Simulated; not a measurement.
# Interlayer binding energy of 1T (CdI2-type) MgBr2 at several levels of theory

No measured value is used here.

```csv
level (code),value (meV/Å²),cell (Å³/atom)
LDA,6.9,24.99
PBE,0.5,31.55
PBEsol,0.9,27.76
PBE-D4,10.7,26.76
rVV10,14.9,26.91
r²SCAN,2.6,27.98
r²SCAN-D4,9.0,26.93
r²SCAN+rVV10,11.6,26.48
PBE0-D3(BJ),15.1,26.44
```

LDA, PBE, PBEsol, r²SCAN: the cell comes from a level without a dispersion term, which matters for the spacing of layers, chains or molecules. Values are at the level's own equilibrium cell; PBE0-D3(BJ) at the PBE-D3(BJ) cell. The program's density-functional and Hartree–Fock values are scalar-relativistic unless marked +SOC, with PAW data made under PBE.

The program is an electronic-structure code.
